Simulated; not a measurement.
We consider FeSi (model structure, from the WC type, P-6m2, No. 187), described by HSE06 (PAW).

Settings: plane-wave cutoff 500 eV, 12×12×8 k mesh (along the axes of the cell as run), Fermi–Dirac smearing 0.05 eV, spin-polarised with parallel moments, scalar-relativistic PAW data made under PBE.

Cell (relaxed with r²SCAN):

```
CELL_PARAMETERS angstrom
      2.82354     0.00000     0.00000
     -1.41177     2.44525     0.00000
      0.00000     0.00000     3.41737
ATOMIC_POSITIONS crystal
  Fe 0.00000 0.00000 0.00000
  Si 0.66667 0.33333 0.50000
```

**Question.** Give the computed magnetic moment (largest site, within a sphere).

**Answer.** 
* **magnetic moment (largest site, within a sphere)**: 2.21 μB

The run finds no gap.

Note: the magnetic order was assumed, not searched for or taken from measurement; hybrids on metals are sensitive to the k mesh and can open a false gap; the cell keeps the symmetry of its start, so it can be a saddle point; cell and atoms aren't relaxed at this level (pressure 4.2 GPa).

Moments are spin moments.

The result took roughly 12 core-minutes.

A model structure was made by putting elements into a prototype or built by hand; it is no filed structure, need not be a known phase, and can be a saddle point held by its symmetry.
